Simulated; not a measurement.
Consider a (001) superlattice of 1 double layers of Si and 1 of Ge (both in the zinc blende type), in-plane lattice that of Si; the cell holds Si2Ge2.

These are PBE (plane waves to 420 eV, PAW) values and carry that method's errors. Spin–orbit coupling is left out; PBE gaps are too small against experiment. Its k-point mesh 8×8×6, Fermi–Dirac width 0.01 eV.

**Question.** Predict its period and gap.

**Answer.** 
- period: 5.69 Å
- in-plane lattice vector: 3.869 Å
- strain of bulk Ge held on this lattice, in plane and along the normal: -5.03 %, then +3.50 %
- PBE gap of the superlattice over the mesh and listed points off it: 0.15 eV
